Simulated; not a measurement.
## A self-consistent single point of ZnS (P6_3mc, 28 atoms in the cell) with the unnamed code

Method: PBE, PAW files (plane waves; the unnamed code).

The input file:

Unnamed-code input:
```yaml
crystal:
  lattice:
    - [3.78920400, 0.00000000, 0.00000000]
    - [-1.89460200, 3.28154700, 0.00000000]
    - [0.00000000, 0.00000000, 43.38647000]
  atoms:
    - { symbol: Zn, position: [0.66666700, 0.33333300, 0.07150000] }
    - { symbol: Zn, position: [0.33333300, 0.66666700, 0.57150000] }
    - { symbol: Zn, position: [0.00000000, 0.00000000, 0.64290000] }
    - { symbol: Zn, position: [0.00000000, 0.00000000, 0.14290000] }
    - { symbol: Zn, position: [0.33333300, 0.66666700, 0.78570000] }
    - { symbol: Zn, position: [0.66666700, 0.33333300, 0.28570000] }
    - { symbol: Zn, position: [0.00000000, 0.00000000, 0.35720000] }
    - { symbol: Zn, position: [0.00000000, 0.00000000, 0.85720000] }
    - { symbol: Zn, position: [0.66666700, 0.33333300, 0.92860000] }
    - { symbol: Zn, position: [0.33333300, 0.66666700, 0.42860000] }
    - { symbol: Zn, position: [0.33333300, 0.66666700, 0.21430000] }
    - { symbol: Zn, position: [0.66666700, 0.33333300, 0.71430000] }
    - { symbol: Zn, position: [0.33333300, 0.66666700, 0.00000000] }
    - { symbol: Zn, position: [0.66666700, 0.33333300, 0.50000000] }
    - { symbol: S, position: [0.33333300, 0.66666700, 0.48200000] }
    - { symbol: S, position: [0.66666700, 0.33333300, 0.98200000] }
    - { symbol: S, position: [0.33333300, 0.66666700, 0.05360000] }
    - { symbol: S, position: [0.66666700, 0.33333300, 0.55360000] }
    - { symbol: S, position: [0.66666700, 0.33333300, 0.33930000] }
    - { symbol: S, position: [0.33333300, 0.66666700, 0.83930000] }
    - { symbol: S, position: [0.00000000, 0.00000000, 0.41070000] }
    - { symbol: S, position: [0.00000000, 0.00000000, 0.91070000] }
    - { symbol: S, position: [0.66666700, 0.33333300, 0.76780000] }
    - { symbol: S, position: [0.33333300, 0.66666700, 0.26780000] }
    - { symbol: S, position: [0.00000000, 0.00000000, 0.19640000] }
    - { symbol: S, position: [0.00000000, 0.00000000, 0.69640000] }
    - { symbol: S, position: [0.66666700, 0.33333300, 0.12500000] }
    - { symbol: S, position: [0.33333300, 0.66666700, 0.62500000] }
basis:
  ecutwfc: 30.9 Ry
kpoints:
  mp_grid:
    grid: [5, 5, 1]
hamiltonian:
  xc: pbe
  pseudopotentials:
    paw: { folder: ./paw }
    kind: paw
scf:
  occupations:
    method: fixed
output:
  forces: true
  eigenvalues: true
  stress: true
```

Output (repeated stretches shortened):

```
WARN the atoms were moved onto the symmetric positions of the space group found under crystal.symmetry.tolerance 1.0e-5 (fractional …
WARN dft: RAYON_NUM_THREADS=1 ignored (pool sized by the plan → 1); use --threads N
Pseudopotentials: kind: paw
Pseudopotential: Zn, paw, valence charge 12
Pseudopotential: S, paw, valence charge 6
Crystal: 28 atoms, lattice volume = 539.487 Å³
Basis set: ecut = 420.4159175005146 eV, 10585 PW (Γ), exchange–correlation on 54×54×600 points (8 copies of the dense FFT grid, shifted against one another)
Bands: 154, of which v1, the nominal top of the filled ones, is band 126 counted from 1 (125 counted from 0)
Symmetry: 12 space group operations
Space group: P63mc (ITA 186), of the structure as read, at distance tolerance 8.1e-5 Å
k-points: 5 of 25
Initial density: superposition of atomic densities (chi_scale 0.1, normalization cell, long waves kept (reshape's long-wave potential 0.00 eV rms))
Initial wavefunctions: pseudopotential atomic-orbital guess
Eigensolver: davidson
Functional: x = pbe(κ = 0.804, μ = 0.2195149727645171), c = pbe(β = 0.06672455060314922)
SCF iter   1: F=—  HF=-59119.289999 eV  |F-HF|=—  |Δ(HF+E_count)|=         —  Δρ=4.13e-2  dr2=5.74e0  ethr=3.10e-3  ⟨swp⟩=4.8  Hψ=3241  notcnv=0  defer=108
all-band conjugate gradients solve this SCF's bands
preconditioner: auto → Resta (q_TF=auto, 2.403 Å⁻¹)
SCF iter   2: F=—  HF=-59118.135001 eV  |F-HF|=—  |Δ(HF+E_count)|=    1.15e0  Δρ=1.67e-2  dr2=1.28e0  ethr=2.28e-3  ⟨swp⟩=2.0  Hψ=1424  notcnv=0  defer=120
SCF iter   3: F=—  HF=-59117.994346 eV  |F-HF|=—  |Δ(HF+E_count)|=   1.41e-1  Δρ=1.11e-2  dr2=4.30e-1  ethr=5.08e-4  ⟨swp⟩=2.0  Hψ=1239  notcnv=0  defer=124
SCF iter   4: F=—  HF=-59117.919903 eV  |F-HF|=—  |Δ(HF+E_count)|=   7.44e-2  Δρ=3.24e-3  dr2=3.85e-2  ethr=1.71e-4  ⟨swp⟩=2.0  Hψ=1461  notcnv=0  defer=129
SCF iter   5: F=—  HF=-59117.943819 eV  |F-HF|=—  |Δ(HF+E_count)|=   2.39e-2  Δρ=5.04e-4  dr2=1.67e-3  ethr=1.53e-5  ⟨swp⟩=3.2  Hψ=1272  notcnv=0  defer=130
SCF iter   6: F=—  HF=-59117.946986 eV  |F-HF|=—  |Δ(HF+E_count)|=   3.17e-3  Δρ=2.56e-4  dr2=3.70e-4  ethr=6.63e-7  ⟨swp⟩=2.0  Hψ=1289  notcnv=0  defer=130
SCF iter   7: F=—  HF=-59117.947543 eV  |F-HF|=—  |Δ(HF+E_count)|=   5.57e-4  Δρ=1.23e-4  dr2=3.82e-5  ethr=1.47e-7  ⟨swp⟩=2.0  Hψ=1303  notcnv=0  defer=130
SCF iter   8: F=—  HF=-59117.947441 eV  |F-HF|=—  |Δ(HF+E_count)|=   1.02e-4  Δρ=6.55e-5  dr2=1.05e-5  ethr=1.52e-8  ⟨swp⟩=2.0  Hψ=1307  notcnv=0  defer=113
SCF iter   9: F=—  HF=-59117.947442 eV  |F-HF|=—  |Δ(HF+E_count)|=   1.34e-6  Δρ=1.60e-5  dr2=8.52e-7  ethr=4.16e-9  ⟨swp⟩=2.0  Hψ=1220  notcnv=0  defer=113
SCF iter  10: F=-59117.947443 eV  HF=-59117.947443 eV  |F-HF|=1.49e-7  |Δ(HF+E_count)|=   8.78e-7  Δρ=3.18e-6  dr2=7.29e-8  ethr=3.97e-11  ⟨swp⟩=19.8  Hψ=6640  notcnv=0
SCF 1 converged in 10 iterations: F = -59117.947443 eV  dr2 = 7.29e-8
SCF converged after 10 iterations
Free energy (F): -59117.947443 eV
Harris-Foulkes:  -59117.947443 eV  (|F-HF|=1.49e-7)
Internal energy: -59117.947443 eV  (E = F + TS)
E sigma→0 (E₀):  -59117.947443 eV
Fermi energy:    6.089679 eV
--- Per-component energies (eV) ---
  E_band       = 124.739207
  E_kinetic    = 3557.419611
  E_local      = -31538.663358  (includes V_loc(G=0)·N_el)
  E_nonlocal   = 11964.643555
  E_hartree    = 12019.485705
  E_xc         = -2348.390957
  E_vxc        = -1879.540580  (∫ρ·V_xc dr)
  E_paw        = -35089.763709  (= ΣΔE_a)
  E_vpaw       = -6018.094827  (= ΣTr[D̂ρ^β])
  E_aug_tail   = -0.003687  (compensation charges beyond the density's cutoff)
  E_ewald      = -17682.674602
  E_smearing   = -0.000000  (= −TS)
  E_closure    = -0.000000  (closes the sum)
  Σ components = -59117.947443   (vs F -59117.947443, Δ=0.00e0)
--- Forces (eV/Å), atoms counted from 1 ---
  atom   1  Zn    -0.00000000    -0.00000000     0.00895872
  atom   2  Zn     0.00000000     0.00000000     0.00895872
  atom   3  Zn     0.00000000     0.00000000    -0.00192085
  atom   4  Zn    -0.00000000    -0.00000000    -0.00192085
  atom   5  Zn     0.00000000     0.00000000     0.02434650
  atom   6  Zn     0.00000000    -0.00000000     0.02434650
   [... 17 lines left out ...]
  atom  24  S      0.00000000     0.00000000     0.00659773
  atom  25  S      0.00000000     0.00000000     0.00161904
  atom  26  S     -0.00000000    -0.00000000     0.00161904
  atom  27  S      0.00000000     0.00000000    -0.00261787
  atom  28  S     -0.00000000    -0.00000000    -0.00261787
  max |Σ_I F_I| component: 3.43e-5 eV/Å
--- Stress (GPa, compression-positive) ---
        3.610986       0.000000      -0.000000
        0.000000       3.610986       0.000000
       -0.000000       0.000000       3.430379
  P = ⅓ Tr σ = 3.5508 GPa (35.508 kbar)
  The stress holds the Pulay correction. Without it, at fixed plane waves, as pw.x and ABINIT print it: P = 3.4712 GPa
--- Band table (eV; the first three rows and the last of 5) ---
  k-point 0: bands = ["-7.2353", "-7.1955", "-7.1935", "-7.0808", "-7.0725", "-6.8989", "-6.8950", "-6.6844", "-6.6797", "-6.4746", "-6.4689", "-6.3161", "-6.3140", "-6.2566", "-0.3580", "-0.3563", "-0.3534", "-0.3533", "-0.3489", "-0.3489", [...]
  k-point 1: bands = ["-6.9659", "-6.9304", "-6.9281", "-6.8282", "-6.8198", "-6.6667", "-6.6629", "-6.4795", "-6.4747", "-6.2991", "-6.2933", "-6.1646", "-6.1626", "-6.1146", "-0.3970", "-0.3945", "-0.3774", "-0.3711", "-0.3499", "-0.3440", [...]
  k-point 2: bands = ["-6.3991", "-6.3793", "-6.3752", "-6.3194", "-6.3111", "-6.2254", "-6.2226", "-6.1223", "-6.1179", "-6.0267", "-6.0207", "-5.9563", "-5.9545", "-5.9307", "-0.4056", "-0.3965", "-0.3846", "-0.3582", "-0.3456", "-0.3116", [...]
  k-point 4: bands = ["-6.1463", "-6.1390", "-6.1338", "-6.1121", "-6.1043", "-6.0678", "-6.0659", "-6.0214", "-6.0180", "-5.9787", "-5.9727", "-5.9457", "-5.9431", "-5.9331", "-0.3082", "-0.2985", "-0.2937", "-0.2686", "-0.2638", "-0.2411", [...]
```

The run converged in 10 iterations.

The starting cell comes from a database of computed structures (which also holds hypothetical and non-ambient phases and stackings), without a prior relaxation at this level. Its lattice was rescaled by a random factor within 2.5 % of one. With a pressure of about 4 GPa the cell is away from its equilibrium volume at this level. The unnamed code's pressure includes its estimate of the finite-basis (Pulay) stress.

Cost on one core of a shared machine: roughly 50 s.
